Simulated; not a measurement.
Unnamed-code run on YbAl₂Ga₂ (P1, 5 atoms in the cell): self-consistent single point.

Computed with LDA (PW92) with spin-orbit coupling, PAW files made with PBE (plane waves; the unnamed code).

```
Yb(AlGa)2
1.0
   -2.12753     2.12753     5.46415
    2.12753    -2.12753     5.46415
    2.12753     2.12753    -5.46415
Yb Al Ga
1 2 2
Direct
  0.00010   0.98966   0.99001
  0.75336   0.24369   0.49246
  0.27266   0.76829   0.53347
  0.59451   0.61418   0.99069
  0.37937   0.38418   0.99337
```

Reference input (self-consistent single point, DFT, LDA (PW92), plane waves, PAW files made with PBE): kpoints.mp_grid.grid = 4 4 5; hamiltonian.xc = lda; hamiltonian.pseudopotentials = {kind: paw} (the program's default PAW files); scf.occupations.method = fermi_dirac; scf.occupations.width = 0.1 eV. This run's input differs from it in these lines:

Unnamed-code input:
```diff
@@ -16,3 +16,6 @@
   xc: lda
-  pseudopotentials: { paw: { folder: ./paw }, kind: paw }
+  pseudopotentials: { paw: { folder: ./paw }, kind: paw_fr }
+magnetization:
+  noncollinear: true
+  spin_orbit: true
 scf:
```

Output (repeated stretches shortened):

```
SCF iter   1: F=—  HF=-22018.027680 eV  |F-HF|=—  |Δ(HF+E_count)|=         —  Δρ=3.16e-2  dr2=8.73e-1  dr2_m=0.00e0 (ungated)  ethr=3.10e-3  |M|=0.00e0 ∫|m|=0.00e0 μB  |m|>n=0.0e0 m-floor=0.0e0 τ_xc=0.0e0  β_m=0.30  ⟨swp⟩=7.7  Hψ=15171  notcnv=0  defer=3
all-band conjugate gradients solve this SCF's bands
preconditioner: auto → Kerker (q_TF=auto, 2.481 Å⁻¹)
spin=Noncollinear: Kerker preconditioning applied to the charge; magnetization (m_x, m_y, m_z) channels mix plain (no charge-response kernel on spin).
   [... lines left out ...]
SCF iter  13: F=—  HF=-22017.753860 eV  |F-HF|=—  |Δ(HF+E_count)|=   8.13e-7  Δρ=2.45e-5  dr2=6.63e-7  dr2_m=0.00e0 (ungated)  ethr=2.55e-8  |M|=0.00e0 ∫|m|=0.00e0 μB  |m|>n=0.0e0 m-floor=0.0e0 τ_xc=0.0e0  β_m=0.67  ⟨swp⟩=1.2  Hψ=2948  notcnv=0  defer=34
SCF iter  14: F=-22017.753860 eV  HF=-22017.753860 eV  |F-HF|=5.16e-8  |Δ(HF+E_count)|=   1.06e-7  Δρ=9.19e-6  dr2=9.38e-8  dr2_m=0.00e0 (ungated)  ethr=1.79e-10  |M|=0.00e0 ∫|m|=0.00e0 μB  |m|>n=0.0e0 m-floor=0.0e0 τ_xc=0.0e0  ⟨swp⟩=9.9  Hψ=18405  notcnv=0
SCF 1 converged in 14 iterations: F = -22017.753860 eV  dr2 = 9.38e-8
Magnetization: |M| = 0.0000 μB,  M = (+0.0000, +0.0000, +0.0000) μB
Absolute magnetization: 0.0000 μB (∫|m|)
  site 0: m = (+0.0000, +0.0000, +0.0000) μB, |m| = 0.0000 μB  (R = 1.30 Å)
  site 1: m = (+0.0000, +0.0000, +0.0000) μB, |m| = 0.0000 μB  (R = 1.05 Å)
  site 2: m = (+0.0000, +0.0000, +0.0000) μB, |m| = 0.0000 μB  (R = 1.04 Å)
  site 3: m = (+0.0000, +0.0000, +0.0000) μB, |m| = 0.0000 μB  (R = 1.01 Å)
  site 4: m = (+0.0000, +0.0000, +0.0000) μB, |m| = 0.0000 μB  (R = 1.01 Å)
Free energy (F): -22017.753860 eV
Internal energy: -22017.614090 eV  (E = F + TS)
E sigma→0 (E₀):  -22017.683975 eV
Entropy (-TS):   -0.139769 eV (-27.954 meV/atom)
Fermi energy:    10.086511 eV
--- Forces (eV/Å), atoms counted from 1 ---
   [... lines left out ...]
  atom   5  Ga     0.27000645     0.10443881     0.26360685
--- Stress (GPa, compression-positive) ---
       -5.427443       0.340389       1.005990
        0.340388      -5.746582      -0.317590
        1.005990      -0.317590      -5.146332
  P = ⅓ Tr σ = -5.4401 GPa (-54.401 kbar)
  The stress holds the Pulay correction. Without it, at fixed plane waves, as pw.x and ABINIT print it: P = -5.4853 GPa
```

The run converged in 14 iterations. Against the reference run the pressure goes from -5.20 to -5.44 GPa and the largest force moves little (0.676 to 0.666 eV/Å).

The starting cell comes from a database of computed structures (which also holds hypothetical and non-ambient phases and stackings), without a prior relaxation at this level. Its atoms were displaced at random from the sites of space group no. 139. With a pressure of about -5 GPa the cell is away from its equilibrium volume at this level. The unnamed code's pressure includes its estimate of the finite-basis (Pulay) stress.

Cost on one core of a shared machine: roughly 60 s.
